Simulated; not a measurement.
Start from VO$_{2}$ in the rutile structure (space group P4_2/mnm, No. 136; ferromagnetic).

VO₂ is taken in the tetragonal space group P4₂/mnm (No. 136), the rutile structure, Pearson symbol tP6. Conventional cell: a = b = 4.540 Å, c = 2.830 Å, α = β = γ = 90.00°. V on 2a is coordinated by 6 O at 1.910–1.928 Å (octahedral). O on 4f sees 3 V at 1.910–1.928 Å. (Neighbours: up to the widest gap in distance over summed covalent radii, below 1.35, at either atom; cation-cation and far metal-metal contacts left out.)

All numbers come from r2SCAN, scalar-relativistic without spin-orbit coupling.

Before the change:

Volume per atom: 9.72 Å³
Magnetic state: ferromagnetic

Now apply this change: full substitution V → Cr; the structure is relaxed again.

### Question
Estimate the effect on the volume per atom.

### Answer
The volume per atom falls by 0.31 Å³, from 9.72 Å³ to 9.41 Å³.

### Question
How does this affect the magnetic state?

### Answer
The magnetic state remains ferromagnetic.

No phonon test of stability was made. No Hubbard U is applied and the magnetic state is the run's own (CrO2 ferromagnetic); small cells can't hold the antiferromagnetic order that many such compounds have, so gaps and moments can be off.
